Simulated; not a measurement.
System: NaI (Cmmm, No. 65, 4 atoms in the cell; start mp-1246268; another space group than a measured phase of this formula). Method: HSE06+SOC (plane waves, PAW).

The input as run:

Input:
```yaml
crystal:
  lattice:
    - [4.7786811637, 0.0, 0.0]
    - [0.0, 4.0984502678, 0.0]
    - [0.0, 0.0, 6.7606180785]
  atoms:
    - { symbol: Na, position: [0.25, 0.5, 0.2499837921] }
    - { symbol: Na, position: [0.75, 0.5, 0.7500162079] }
    - { symbol: I, position: [0.25, 0.0, 0.7499823982] }
    - { symbol: I, position: [0.75, 0.0, 0.2500176018] }
basis:
  ecutwfc: 460
  ecutrho_ratio: 4
  xc_grid: 2
kpoints:
  mp_grid: { grid: [6, 6, 4] }
hamiltonian:
  xc: hse06
  dispersion: none
  pseudopotentials: { kind: paw }
scf:
  occupations: { method: fermi_dirac, width: 0.01 }
  convergence: { dr2_threshold: 0.0000000004 }
output:
  forces: true
  stress: true
  eigenvalues: true
magnetization:
  noncollinear: true
  spin_orbit: true
```

From the output:

```
WARN output.stress: scf.exx.energy_threshold = 1e-6 eV is looser than the 4e-8 eV advised for a stress under a hybrid functional (1e-8 eV for each atom of the …
Crystal: 4 atoms, lattice volume = 132.408 Å³
Basis set: ecut = 460 eV, 2945 PW (Γ), exchange–correlation on 72×60×96 points (8 copies of the dense FFT grid, shifted against one another)
Bands: 64, of which v1, the nominal top of the filled ones, is band 52 counted from 1 (51 counted from 0)
Symmetry: 8 space group operations + 8 with time reversal
k-points: 48 of 144
Initial density: superposition of atomic densities (chi_scale 0.1, normalization cell, long waves kept (reshape's long-wave potential 0.00 eV rms))
Crystal: 4 atoms, lattice volume = 132.408 Å³
Initial density: handed on by an earlier stage of this run
Crystal: 4 atoms, lattice volume = 132.408 Å³
SCF 3 converged in 6 iterations: F = -18008.934139 eV  dr2 = 2.02e-10
Free energy (F): -18008.934139 eV
Internal energy: -18008.934139 eV  (E = F + TS)
E sigma→0 (E₀):  -18008.934139 eV
Fermi energy:    5.327448 eV
--- Stress (GPa, compression-positive) ---
        0.946120       0.000000       0.000000
        0.000000       0.961202      -0.000000
        0.000000      -0.000000       1.206056
  P = ⅓ Tr σ = 1.0378 GPa (10.378 kbar)
```

The PAW data were made under PBE.

Note: cell and atoms aren't relaxed at this level (pressure 1.0 GPa).

A start named mp-… is a Materials Project structure, which need not be a measured phase.
